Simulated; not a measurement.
Density of states of ZnTe (F-43m, 2 atoms in the cell).

```
CELL_PARAMETERS angstrom
      0.00000     2.97984     2.97984
      2.97984     0.00000     2.97984
      2.97984     2.97984     0.00000
ATOMIC_POSITIONS crystal
  Zn 0.50000 0.50000 0.50000
  Te 0.25000 0.25000 0.25000
```

Method of the run: PBE, PAW files (plane waves).

SCF settings: basis.ecutwfc = 420 eV; kpoints.mp_grid.grid = 7 7 7; hamiltonian.xc = pbe; hamiltonian.pseudopotentials = {kind: paw} (an earlier, softer set of the program's PAW files); scf.occupations.method = gaussian; scf.occupations.width = 0.05 eV. Keys of the DOS step: output.dos.nscf_kmesh.grid = 11 11 11.

The starting cell comes from a database of computed structures (which also holds hypothetical and non-ambient phases and stackings), without a prior relaxation at this level. Its lattice was rescaled by a random factor within 2.5 % of one. Spin-orbit coupling is off.

Total DOS (both spins), as means of the tabulated values in each energy bin; the zero is the program's Fermi level or highest filled level, and the curve is cut to this window:

```
E (eV) | states/eV/cell
    -7.75 | ############################## 18.9
    -7.25 | ## 1.14
    -6.75 |  0.00
    -6.25 | # 0.82
    -5.75 | ### 1.61
    -5.25 | # 0.58
    -4.75 | # 0.36
    -4.25 | # 0.66
    -3.75 | ## 1.27
    -3.25 | ### 1.66
    -2.75 | ### 1.72
    -2.25 | ### 1.63
    -1.75 | ## 1.18
    -1.25 | # 0.47
    -0.75 |  0.05
    -0.25 |  0.00
     0.25 |  0.00
     0.75 |  0.00
     1.25 |  0.13
     1.75 | ## 1.09
     2.25 | ### 2.06
```

The gap on the SCF mesh is 1.59 eV.

Keys are those of the program.
